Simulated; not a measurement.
Pressure series in TlCl

Start from TlCl in the CsCl type structure (space group Pm-3m, No. 221; a = 3.769 Å).

Cell and atoms are relaxed at each pressure.

Computed with PBEsol (PAW, no spin-orbit coupling).

Computed cases, in order: pressure −2 GPa; pressure −1 GPa; 0 GPa (base); pressure 0.9 GPa; pressure 2.1 GPa; pressure 4.5 GPa; pressure 9 GPa; pressure 15 GPa; pressure 22.5 GPa; pressure 30 GPa.

Task: Between which two neighbouring cases does the band gap open or close?

Result: Between pressure 22.5 GPa (0.19 eV) and pressure 30 GPa (zero). The whole series: pressure −2 GPa: 2.01 eV; pressure −1 GPa: 1.89 eV; 0 GPa (base): 1.79 eV; pressure 0.9 GPa: 1.71 eV; pressure 2.1 GPa: 1.62 eV; pressure 4.5 GPa: 1.45 eV; pressure 9 GPa: 1.18 eV; pressure 15 GPa: 0.70 eV; pressure 22.5 GPa: 0.19 eV; pressure 30 GPa: zero.

The mesh was chosen for an insulator and is coarse for the gapless case. Spin-orbit coupling, missing from the scalar runs, can matter with Tl. Load acts through the strain it causes; cell and atoms are relaxed under it. Stability against distortions was not tested. No other phases were tried under pressure. The final runs are not spin-polarised. A zero or small gap of TlCl under pressure 22.5 GPa and TlCl under pressure 30 GPa can be the functional's error rather than a property of the material.
